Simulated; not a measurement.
Start of a relaxation of rock-salt TiN (1 1 0) on tetragonal HfO2 (1 0 0), 2 La on Hf sites of the substrate and one O taken out at each interface (film strained to the substrate, started from cuts of the bulks and a machine-learned relaxation; slabs La4Hf12O30 and N18Ti18, which can lie off the formulas), prepared with a machine-learned potential:

```yaml
crystal:
  lattice:
    - [5.26406, 0.00000, 0.12380]
    - [0.00000, 7.20873, 0.15785]
    - [0.59339, 3.85613, 26.20613]
  atoms:
    - { symbol: La, position: [0.49571, 0.30470, 0.04396] }
    - { symbol: La, position: [0.49473, 0.78861, 0.05545] }
    - { symbol: Hf, position: [0.05396, 0.01091, 0.12951] }
    - { symbol: Hf, position: [0.00386, 0.50392, 0.13038] }
    - { symbol: O, position: [0.70725, 0.60101, 0.99798] }
    - { symbol: O, position: [0.20444, 0.02961, 0.05450] }
    - { symbol: O, position: [0.23317, 0.53324, 0.06594] }
    - { symbol: O, position: [0.86595, 0.26405, 0.10623] }
    - { symbol: O, position: [0.80600, 0.76794, 0.11963] }
    - { symbol: O, position: [0.35790, 0.19050, 0.13092] }
    - { symbol: O, position: [0.27701, 0.74101, 0.13894] }
    - { symbol: Hf, position: [0.47173, 0.20952, 0.20155] }
    - { symbol: Hf, position: [0.53164, 0.72656, 0.19468] }
    - { symbol: Hf, position: [0.96440, 0.93288, 0.26484] }
    - { symbol: Hf, position: [0.00973, 0.41495, 0.27200] }
    - { symbol: O, position: [0.73696, 0.98010, 0.19278] }
    - { symbol: O, position: [0.65365, 0.46452, 0.18007] }
    - { symbol: O, position: [0.23180, 0.94934, 0.20693] }
    - { symbol: O, position: [0.14185, 0.38675, 0.19761] }
    - { symbol: O, position: [0.76213, 0.18231, 0.26539] }
    - { symbol: O, position: [0.82043, 0.66655, 0.25730] }
    - { symbol: O, position: [0.26420, 0.16716, 0.27584] }
    - { symbol: O, position: [0.33717, 0.59895, 0.26050] }
    - { symbol: Hf, position: [0.49775, 0.11923, 0.33627] }
    - { symbol: Hf, position: [0.45552, 0.61963, 0.33280] }
    - { symbol: Hf, position: [0.98516, 0.81833, 0.40188] }
    - { symbol: Hf, position: [0.93839, 0.29885, 0.40805] }
    - { symbol: O, position: [0.67241, 0.86662, 0.33178] }
    - { symbol: O, position: [0.67668, 0.37141, 0.33966] }
    - { symbol: O, position: [0.15899, 0.82534, 0.32768] }
    - { symbol: O, position: [0.16203, 0.40517, 0.34331] }
    - { symbol: O, position: [0.72720, 0.05264, 0.40807] }
    - { symbol: O, position: [0.79991, 0.56403, 0.41600] }
    - { symbol: O, position: [0.23504, 0.06628, 0.39463] }
    - { symbol: O, position: [0.31369, 0.63628, 0.40673] }
    - { symbol: Hf, position: [0.41177, 0.01304, 0.47273] }
    - { symbol: Hf, position: [0.46301, 0.52154, 0.47249] }
    - { symbol: La, position: [0.98202, 0.72474, 0.56198] }
    - { symbol: La, position: [0.96629, 0.24030, 0.54705] }
    - { symbol: O, position: [0.60563, 0.76243, 0.49345] }
    - { symbol: O, position: [0.66802, 0.26311, 0.48151] }
    - { symbol: O, position: [0.10522, 0.83837, 0.47259] }
    - { symbol: O, position: [0.19117, 0.28048, 0.46292] }
    - { symbol: O, position: [0.71826, 0.46185, 0.59569] }
    - { symbol: O, position: [0.27341, 0.00485, 0.54757] }
    - { symbol: O, position: [0.22570, 0.49227, 0.53478] }
    - { symbol: N, position: [0.47120, 0.14055, 0.65897] }
    - { symbol: N, position: [0.14865, 0.48743, 0.65595] }
    - { symbol: N, position: [0.81778, 0.81421, 0.65204] }
    - { symbol: N, position: [0.96491, 0.11031, 0.71079] }
    - { symbol: N, position: [0.62758, 0.44733, 0.71207] }
    - { symbol: N, position: [0.30209, 0.77638, 0.71058] }
    - { symbol: N, position: [0.78269, 0.74256, 0.76998] }
    - { symbol: N, position: [0.44747, 0.07578, 0.77008] }
    - { symbol: N, position: [0.11274, 0.40890, 0.77020] }
    - { symbol: N, position: [0.26622, 0.70611, 0.82775] }
    - { symbol: N, position: [0.93078, 0.04102, 0.82789] }
    - { symbol: N, position: [0.59822, 0.37215, 0.82835] }
    - { symbol: N, position: [0.08090, 0.33494, 0.88825] }
    - { symbol: N, position: [0.75229, 0.66819, 0.88530] }
    - { symbol: N, position: [0.41487, 0.00401, 0.88716] }
    - { symbol: N, position: [0.56035, 0.29587, 0.94502] }
    - { symbol: N, position: [0.23498, 0.63595, 0.93997] }
    - { symbol: N, position: [0.90282, 0.97075, 0.94080] }
    - { symbol: Ti, position: [0.63544, 0.94322, 0.70987] }
    - { symbol: Ti, position: [0.29081, 0.28084, 0.71088] }
    - { symbol: Ti, position: [0.96673, 0.61317, 0.71058] }
    - { symbol: Ti, position: [0.79391, 0.31688, 0.65978] }
    - { symbol: Ti, position: [0.48486, 0.63496, 0.65755] }
    - { symbol: Ti, position: [0.15504, 0.97511, 0.66138] }
    - { symbol: Ti, position: [0.93345, 0.53846, 0.82709] }
    - { symbol: Ti, position: [0.59957, 0.87514, 0.82660] }
    - { symbol: Ti, position: [0.26309, 0.20771, 0.82746] }
    - { symbol: Ti, position: [0.11620, 0.90886, 0.77077] }
    - { symbol: Ti, position: [0.77841, 0.24072, 0.77146] }
    - { symbol: Ti, position: [0.44741, 0.57548, 0.77152] }
    - { symbol: Ti, position: [0.22744, 0.13370, 0.93774] }
    - { symbol: Ti, position: [0.90286, 0.48641, 0.94134] }
    - { symbol: Ti, position: [0.58355, 0.79329, 0.93751] }
    - { symbol: Ti, position: [0.41396, 0.49915, 0.88782] }
    - { symbol: Ti, position: [0.08674, 0.83708, 0.88638] }
    - { symbol: Ti, position: [0.74503, 0.17125, 0.88902] }
```

These are PBE (plane waves to 420 eV, PAW) values and carry that method's errors. Scalar-relativistic, without spin–orbit coupling; the runs are not spin-polarised. Its k-point mesh 5×4×1, Fermi–Dirac width 0.05 eV.

Held fixed: cell quantities a, b, gamma; free forces relaxed under 0.04 eV/Å.

**Question.** What does it relax into, and how much energy is released?

**Answer.** The energy falls by 2.697 eV, and the end has space group P1.

```yaml
crystal:
  lattice:
    - [5.24586, -0.00973, 0.45443]
    - [-0.00595, 7.20555, 0.26601]
    - [2.21968, 4.23735, 26.65426]
  atoms:
    - { symbol: La, position: [0.26321, 0.37681, 0.02541] }
    - { symbol: La, position: [0.56100, 0.84157, 0.05198] }
    - { symbol: Hf, position: [0.07906, 0.04760, 0.13150] }
    - { symbol: Hf, position: [0.02069, 0.56107, 0.13232] }
    - { symbol: O, position: [0.65290, 0.56443, 0.99537] }
    - { symbol: O, position: [0.22326, 0.04711, 0.05269] }
    - { symbol: O, position: [0.21295, 0.64426, 0.05940] }
    - { symbol: O, position: [0.94499, 0.31377, 0.10800] }
    - { symbol: O, position: [0.81952, 0.82125, 0.12235] }
    - { symbol: O, position: [0.40921, 0.22167, 0.12373] }
    - { symbol: O, position: [0.30296, 0.77706, 0.13766] }
    - { symbol: Hf, position: [0.46862, 0.24643, 0.19246] }
    - { symbol: Hf, position: [0.53029, 0.77334, 0.19291] }
    - { symbol: Hf, position: [0.93400, 0.95804, 0.26843] }
    - { symbol: Hf, position: [0.97959, 0.44581, 0.27152] }
    - { symbol: O, position: [0.73629, 0.02260, 0.19454] }
    - { symbol: O, position: [0.65427, 0.50502, 0.17922] }
    - { symbol: O, position: [0.22272, 0.98232, 0.20411] }
    - { symbol: O, position: [0.14118, 0.42250, 0.19641] }
    - { symbol: O, position: [0.74980, 0.21689, 0.26796] }
    - { symbol: O, position: [0.79247, 0.69555, 0.25420] }
    - { symbol: O, position: [0.24009, 0.18379, 0.27220] }
    - { symbol: O, position: [0.29894, 0.63723, 0.25940] }
    - { symbol: Hf, position: [0.43933, 0.16801, 0.33128] }
    - { symbol: Hf, position: [0.39478, 0.65355, 0.32898] }
    - { symbol: Hf, position: [0.91366, 0.81237, 0.41798] }
    - { symbol: Hf, position: [0.89039, 0.29308, 0.40755] }
    - { symbol: O, position: [0.56969, 0.90597, 0.31990] }
    - { symbol: O, position: [0.63817, 0.40944, 0.33945] }
    - { symbol: O, position: [0.05157, 0.82314, 0.33325] }
    - { symbol: O, position: [0.13952, 0.39340, 0.34018] }
    - { symbol: O, position: [0.67654, 0.06106, 0.40092] }
    - { symbol: O, position: [0.75837, 0.55360, 0.41747] }
    - { symbol: O, position: [0.17776, 0.06066, 0.39872] }
    - { symbol: O, position: [0.25598, 0.64300, 0.40558] }
    - { symbol: Hf, position: [0.34705, 0.01997, 0.46765] }
    - { symbol: Hf, position: [0.40373, 0.50561, 0.46618] }
    - { symbol: La, position: [0.16776, 0.69267, 0.57639] }
    - { symbol: La, position: [0.87341, 0.22953, 0.54994] }
    - { symbol: O, position: [0.54397, 0.76723, 0.47852] }
    - { symbol: O, position: [0.60909, 0.24240, 0.47820] }
    - { symbol: O, position: [0.04375, 0.81953, 0.48364] }
    - { symbol: O, position: [0.12736, 0.28712, 0.46106] }
    - { symbol: O, position: [0.79255, 0.49647, 0.60450] }
    - { symbol: O, position: [0.21110, 0.02197, 0.54632] }
    - { symbol: O, position: [0.23271, 0.43183, 0.53924] }
    - { symbol: N, position: [0.59600, 0.13125, 0.65612] }
    - { symbol: N, position: [0.25460, 0.46801, 0.65896] }
    - { symbol: N, position: [0.93370, 0.79933, 0.65697] }
    - { symbol: N, position: [0.04944, 0.09169, 0.71298] }
    - { symbol: N, position: [0.70957, 0.42731, 0.71509] }
    - { symbol: N, position: [0.38228, 0.76420, 0.71284] }
    - { symbol: N, position: [0.83082, 0.71993, 0.77181] }
    - { symbol: N, position: [0.49722, 0.05116, 0.77154] }
    - { symbol: N, position: [0.16388, 0.38536, 0.77199] }
    - { symbol: N, position: [0.28076, 0.67742, 0.82867] }
    - { symbol: N, position: [0.94783, 0.01161, 0.82909] }
    - { symbol: N, position: [0.61359, 0.34279, 0.82878] }
    - { symbol: N, position: [0.06242, 0.29846, 0.88788] }
    - { symbol: N, position: [0.73473, 0.63558, 0.88553] }
    - { symbol: N, position: [0.39494, 0.97106, 0.88791] }
    - { symbol: N, position: [0.51135, 0.26344, 0.94345] }
    - { symbol: N, position: [0.19083, 0.59528, 0.94128] }
    - { symbol: N, position: [0.84928, 0.93144, 0.94402] }
    - { symbol: Ti, position: [0.72255, 0.92935, 0.70991] }
    - { symbol: Ti, position: [0.37638, 0.26114, 0.71179] }
    - { symbol: Ti, position: [0.05142, 0.59617, 0.71304] }
    - { symbol: Ti, position: [0.91212, 0.30885, 0.66274] }
    - { symbol: Ti, position: [0.60437, 0.62089, 0.65972] }
    - { symbol: Ti, position: [0.26953, 0.96738, 0.66156] }
    - { symbol: Ti, position: [0.94745, 0.50828, 0.83038] }
    - { symbol: Ti, position: [0.61241, 0.84577, 0.82979] }
    - { symbol: Ti, position: [0.28119, 0.17606, 0.82974] }
    - { symbol: Ti, position: [0.16294, 0.88653, 0.77095] }
    - { symbol: Ti, position: [0.83184, 0.21733, 0.77095] }
    - { symbol: Ti, position: [0.49766, 0.55435, 0.77029] }
    - { symbol: Ti, position: [0.17744, 0.09595, 0.93926] }
    - { symbol: Ti, position: [0.83423, 0.44038, 0.94108] }
    - { symbol: Ti, position: [0.53443, 0.75369, 0.93833] }
    - { symbol: Ti, position: [0.39167, 0.46643, 0.88768] }
    - { symbol: Ti, position: [0.06896, 0.80098, 0.88915] }
    - { symbol: Ti, position: [0.72392, 0.13312, 0.89054] }
```
